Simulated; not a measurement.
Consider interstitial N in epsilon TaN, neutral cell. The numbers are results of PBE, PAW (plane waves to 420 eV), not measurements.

Settings: 72 host sites, the relaxed PBE lattice, a 2×2×3 k-point mesh shifted by half a step along c, smearing 0.10 eV, spin-restricted, no image-charge correction. Static, classical nuclei. Spin-orbit coupling is left out. Sites that were not tried may lie lower.

Barriers: single points on a 4×4×4 k-point mesh shifted by half a step along c at the bands' geometries.

The step: N moves alone to another site; the atom moves 2.26 Å along (0.25, 0.50, 0.00) of the unit cell; the moving atom starts with neighbours 4 N at 2.41, 2 N at 2.45; 4 Ta at 2.01 Å and ends with 4 N at 2.41, 2 N at 2.45; 4 Ta at 2.01 Å.

Problem. What migration barrier of this step does PBE, PAW give?

Solution. 3.23 eV, the same both ways. At the saddle the moving atom has neighbours 2 N at 2.12; 2 Ta at 1.92, 2 Ta at 2.21 Å. The saddle point's order was not checked, and it lies on a symmetry element of the cell, where a band can be held.
